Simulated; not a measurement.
Take Mg in the hcp (Mg type) structure (space group P6_3/mmc, No. 194; a = 3.186 Å, c = 5.223 Å) as the base. Axes: x lies along a and z along c of the hexagonal cell.

(Cell as relaxed with PBE.)

Levels (PAW, earlier PAW set): PBE (420 eV, no spin-orbit coupling); r2SCAN (500 eV, no spin-orbit coupling).

Each level relaxes its own structure.

| base | PBE | r2SCAN |
|---|---|---|
| volume per atom | 22.96 Å³ | 22.63 Å³ |
| lattice parameter a | 318.6 pm | 317.5 pm |
| band gap | zero | zero |

Perturbation: a free-standing slab of 7 layers (7 atoms, 1 a layer) is cut normal to the z axis, with 15 Å of vacuum and the in-plane cell held at bulk.

| quantity | PBE | r2SCAN |
|---|---|---|
| excess energy per area of both faces (slab less bulk energy over the cell's area: twice a surface energy) (uncertain by up to 0.1 J/m²) | 1.1 J/m² | ___ |
| shortest interatomic distance | 318.2 pm | ___ |
| band gap | zero | ___ |

**Question.** Predict the r2SCAN column.

**Answer.** 
- excess energy per area of both faces (slab less bulk energy over the cell's area: twice a surface energy) (uncertain by up to 0.1 J/m²), r2SCAN: 1.2 J/m²
- shortest interatomic distance, r2SCAN: 316.6 pm
- band gap, r2SCAN: zero

PBE's shortest interatomic distance lies 1.6 pm above r2SCAN's (0.5 %); the two agree on the band gap. Neither level is exact; r2SCAN is the comparison here, not a measurement.

Slab and bulk use different k-meshes, which limits the precision of the excess energy. No phonon test of stability was made.
